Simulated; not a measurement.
Antifluorite Na2O was calculated with r²SCAN+rVV10 (plane waves, PAW).

Numerical settings: plane-wave cutoff 560 eV, 10×10×10 k mesh, Fermi–Dirac smearing 0.01 eV, scalar-relativistic PAW data made under PBE.

Equation-of-state points:

| V (Å³/atom) | E − E_lowest (meV/atom) | P (GPa) |
|---|---|---|
| 12.875 | 9.30 | 3.83 |
| 13.149 | 3.98 | 2.41 |
| 13.423 | 0.96 | 1.14 |
| 13.697 | 0.00 | 0.00 |
| 13.971 | 0.92 | -1.02 |
| 14.245 | 3.47 | -1.95 |
| 14.519 | 7.52 | -2.77 |

Question: Fit the third-order Birch–Murnaghan equation and give B0 and B′.

Answer: V0 = 13.696 Å³/atom, B0 = 54.1 GPa, B′ = 4.5 (fit to the energies at full precision).

Measured, for comparison: equilibrium volume per atom 14.25 Å³/atom (room temperature, not corrected to a static lattice; as tabulated in Shukla et al. (1998), arXiv:cond-mat/9803380). Computed (rounded) less measured: equilibrium volume per atom -3.9 %.

Cost on a shared machine: around 70 core-seconds (rough).
